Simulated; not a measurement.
Structure of liquid or glassy (it is in mid-quench) Ge-Sb-Te (Ge₇Sb₁₄Te₂₈) (periodic cell): The frame is taken from the quench, at a set temperature of 797 K (mean kinetic temperature of the ramp that ends there 864 K), run with the CHGNet potential and a short-range wall. The volume is set by the preparation, not predicted. It is a model cell: composition and starting density were chosen by hand, and all elements were melted together. Levels lie close to the Fermi energy in this frame, and no moments were tried. The cooling rate was about 12 K/ps.

```
CELL_PARAMETERS angstrom
     11.77155     0.00000     0.00000
      0.00000    11.77155     0.00000
      0.00000     0.00000    11.77155
ATOMIC_POSITIONS crystal
  Ge 0.33353 0.93883 0.03132
  Ge 0.79948 0.46917 0.65807
  Ge 0.53528 0.59704 0.26951
  Ge 0.67303 0.22089 0.68040
  Ge 0.26758 0.31295 0.10005
  Ge 0.96591 0.29828 0.33885
  Ge 0.34963 0.36115 0.45381
  Sb 0.02169 0.73797 0.69587
  Sb 0.92815 0.91858 0.15247
  Sb 0.12862 0.44829 0.41961
  Sb 0.53257 0.36157 0.83559
  Sb 0.27538 0.03975 0.57542
  Sb 0.57026 0.99380 0.45635
  Sb 0.71830 0.46754 0.01234
  Sb 0.73187 0.83984 0.84905
  Sb 0.14882 0.41379 0.76833
  Sb 0.39483 0.67880 0.77194
  Sb 0.56252 0.28783 0.11458
  Sb 0.95078 0.21540 0.00540
  Sb 0.73001 0.79182 0.51128
  Sb 0.19832 0.79730 0.41250
  Te 0.54358 0.86750 0.98705
  Te 0.67480 0.76481 0.22640
  Te 0.97346 0.28699 0.55667
  Te 0.66343 0.59378 0.80921
  Te 0.57763 0.13742 0.90498
  Te 0.28321 0.51267 0.93325
  Te 0.49004 0.14136 0.29524
  Te 0.75355 0.01074 0.63936
  Te 0.90454 0.72300 0.97058
  Te 0.33247 0.24873 0.70894
  Te 0.21276 0.19696 0.39137
  Te 0.71367 0.43658 0.25270
  Te 0.96291 0.60365 0.53094
  Te 0.93839 0.46435 0.86561
  Te 0.08406 0.70979 0.18491
  Te 0.48539 0.91414 0.68886
  Te 0.06215 0.94489 0.55311
  Te 0.15496 0.98850 0.20913
  Te 0.22031 0.83983 0.85357
  Te 0.92423 0.01863 0.87924
  Te 0.30508 0.52453 0.25310
  Te 0.28059 0.59212 0.57834
  Te 0.19354 0.16619 0.96025
  Te 0.57763 0.62272 0.51023
  Te 0.59488 0.33000 0.48502
  Te 0.82216 0.14736 0.23563
  Te 0.06366 0.41725 0.13201
  Te 0.43374 0.83178 0.33572
```

These are PBE, scalar-relativistic without spin-orbit coupling, PAW (unnamed code default set, large-core Te) (plane waves to 420 eV) values and carry that method's errors. Sampling: one k-point at (1/4, 1/4, 1/4); Fermi-Dirac width 0.1 eV; no spin polarisation. One k-point is coarse where levels lie close to the Fermi energy, as here: forces can move by some tenths of an eV/Å on a denser mesh.

### Question
What static pressure (without the ions' kinetic part) does the frame have on this sampling and cutoff?

### Answer
2.60 GPa

### Question
List the forces that the calculation returns.

### Answer

```csv
atom,Fx,Fy,Fz
Ge1,-0.93,0.42,-0.02
Ge2,0.30,-0.51,-0.30
Ge3,0.06,-0.36,0.66
Ge4,0.11,0.84,-0.09
Ge5,0.74,1.14,0.70
Ge6,-0.40,-0.48,-1.01
Ge7,0.77,0.69,0.70
Sb8,0.38,1.11,1.56
Sb9,-0.05,-0.38,-0.30
Sb10,-0.17,0.57,0.28
Sb11,-0.38,0.21,-0.14
Sb12,1.34,0.02,0.30
Sb13,0.25,-1.01,1.19
Sb14,0.21,-0.09,-0.40
Sb15,0.59,-0.01,-0.65
Sb16,0.63,-0.02,-1.14
Sb17,0.22,0.94,0.34
Sb18,-0.31,-0.20,-0.60
Sb19,0.01,0.63,0.48
Sb20,0.89,0.28,-1.11
Sb21,0.05,-0.27,-0.65
Te22,0.22,-0.40,0.83
Te23,0.66,0.88,-0.16
Te24,-0.53,-0.37,1.42
Te25,-0.48,0.67,-0.55
Te26,-0.07,-0.25,0.46
Te27,0.32,-0.42,0.70
Te28,-0.30,0.63,-0.72
Te29,0.73,0.67,0.26
Te30,0.35,-0.17,0.60
Te31,0.19,0.14,-0.34
Te32,-0.76,-0.78,-1.04
Te33,0.20,0.11,0.98
Te34,-1.43,-0.58,-1.59
Te35,-0.60,-0.29,0.22
Te36,-0.04,0.33,0.23
Te37,-0.51,-0.16,-0.24
Te38,-1.21,-0.26,0.04
Te39,0.02,-0.40,0.13
Te40,0.32,0.09,0.29
Te41,-0.17,-0.75,-0.01
Te42,0.32,0.27,0.24
Te43,-0.10,-0.06,-0.05
Te44,-0.75,-1.23,-0.87
Te45,-0.66,-1.15,0.24
Te46,0.26,-0.07,0.04
Te47,0.15,-0.22,-0.25
Te48,0.04,0.30,-0.03
Te49,-0.47,-0.02,-0.66
```
(forces in eV/Å)
